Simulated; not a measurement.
```yaml
crystal:
  lattice:
    - [3.22148, 0.00000, 0.00000]
    - [-1.61074, 2.78989, 0.00000]
    - [0.00000, 0.00000, 33.95000]
  atoms:
    - { symbol: S, position: [0.66667, 0.33333, 0.26827] }
    - { symbol: W, position: [0.33333, 0.66667, 0.31369] }
    - { symbol: Se, position: [0.66667, 0.33333, 0.36426] }
    - { symbol: S, position: [0.33333, 0.66667, 0.45198] }
    - { symbol: W, position: [0.66667, 0.33333, 0.49734] }
    - { symbol: Se, position: [0.33333, 0.66667, 0.54787] }
    - { symbol: S, position: [0.66667, 0.33333, 0.63562] }
    - { symbol: W, position: [0.33333, 0.66667, 0.68099] }
    - { symbol: Se, position: [0.66667, 0.33333, 0.73158] }
```

Levels used, each named beside its values: PBE+D3(BJ) (plane waves to 420 eV, PAW); PBE+D3(BJ) with spin-orbit coupling (plane waves to 420 eV, PAW). Geometries and values that name no level are of the first. Values not marked SOC have no spin–orbit coupling. Its k-point mesh 12×12×1, Fermi–Dirac width 0.01 eV. A dipole correction is on.

### Question
Name the layers and their stacking, and give its gap.

### Answer
3 layers of WSSe, started at antiparallel, no shift (WSSe trigonal-prismatic (1H); facing atoms over hollows or bridges).
```
Item                                                                                                           Value
---------------------------------------------------------------------  ---------------------------------------------
step of the vacuum level across the stack (top less bottom)                                                 -2.03 eV
PBE gap over the mesh and listed points off it                         0.36 eV, indirect (lowest direct gap 0.53 eV)
valence and conduction edges under the vacuum level of the lower face                               5.66 and 5.31 eV
PBE+SOC gap at the same geometry                                                                             0.16 eV
```
